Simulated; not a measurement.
Base system: PbTiO3 (space group P4mm, No. 99; a = 3.8419 Å, c = 4.4871 Å).

Computed with r2SCAN (PAW, no SOC).

Before the change:

| Item | Result |
|---|---|
| Gap between the host's bands | 2.15 eV |
| Gap character | indirect, X → Z |

It is then changed as follows: electron doping at 3.0×10^21 cm⁻³ (0.199 per cell), with a uniform compensating background at fixed cell and a 300 K Fermi–Dirac width.

Question: Estimate the effect on the Fermi level from band edge, gap between the host's bands, largest internal atomic displacement and gap character.

Answer: The Fermi level relative to the doped band's edge (positive inside the band; to 0.05 eV) comes out as +0.35 eV; the gap between the host's bands rises by 0.24 eV (2.15 eV → 2.39 eV); the largest internal atomic displacement comes out as 0.012 Å; the gap character stays indirect, X → Z.

Charged cell with a jellium background: band edges are those of the host's band count, energies are not comparable with the neutral cell, and many-body gap narrowing is missing. Spin-orbit coupling, missing from the scalar runs, can matter with Pb. Stability against distortions was not tested. The final runs are not spin-polarised.
